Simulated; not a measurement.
Related cells compared by their band gap.

Cell A: LiF (P6₃/mmc), 4 atoms in the cell; this is a structure built by hand that this text hasn't matched to a measured one, k-point mesh 12×12×8 on the run's own vectors.
```xyz
4
Lattice="3.3283 0.0000 0.0000 -1.6642 2.8824 0.0000 0.0000 0.0000 4.0979" Properties=species:S:1:pos:R:3 pbc="T T T"
Li     0.0000     1.9216     3.0735
F      1.6642     0.9608     3.0735
F      0.0000     1.9216     1.0245
Li     1.6642     0.9608     1.0245
```

Cell B: LiF (zinc blende, F-43m), 2 atoms in the cell; this is a structure built by hand that this text hasn't matched to a measured one, k-point mesh 14×14×14 on the run's own vectors.
```xyz
2
Lattice="0.0000 2.1819 2.1819 2.1819 0.0000 2.1819 2.1819 2.1819 0.0000" Properties=species:S:1:pos:R:3 pbc="T T T"
Li     0.0000     0.0000     0.0000
F      1.0909     1.0909     1.0909
```

Cell C: LiF (rock salt, Fm-3m), 2 atoms in the cell, k-point mesh 14×14×14 on the run's own vectors.
```
LiF
1.0
    0.00000     2.03359     2.03359
    2.03359     0.00000     2.03359
    2.03359     2.03359     0.00000
Li F
1 1
Direct
  0.00000   0.00000   0.00000
  0.50000   0.50000   0.50000
```

Plane-wave PAW calculations with the program, its default PAW set, cutoff 420 eV, 500 eV for r2SCAN. The structures are at rest with PBE; other levels are single points on them. HSE06 runs on coarser k-point meshes, which give the PBE gaps of the finer ones within 0.03 eV. Neutral cells; Fermi-Dirac smearing of at most 0.05 eV in the solids, energies taken to zero width. The lattices are those relaxed with PBE, so at other levels the solids can be strained, which adds to the spread. A dispersion term ran beside these levels; it doesn't touch the electrons. Gaps are highest filled to lowest empty Kohn-Sham level on the run's k-point mesh, states of defects and surfaces included; edges off the mesh make the true gap smaller, and under 0.08 eV counts as none.

What does r2SCAN give for the band gap of each cell (eV)?


```tsv
system	r2SCAN
A	8.24 (direct)
B	8.37 (direct)
C	9.79 (direct)
```

With r2SCAN the value is lowest for A and highest for C.

Does the picture change with the functional?


| system | PBE | HSE06 |
|---|---|---|
| A | 7.54 (direct) | 9.67 |
| B | 7.65 (direct) | 9.81 |
| C | 8.83 (direct) | 11.12 |

With PBE the value is lowest for A and highest for C. With HSE06 the value is lowest for A and highest for C.
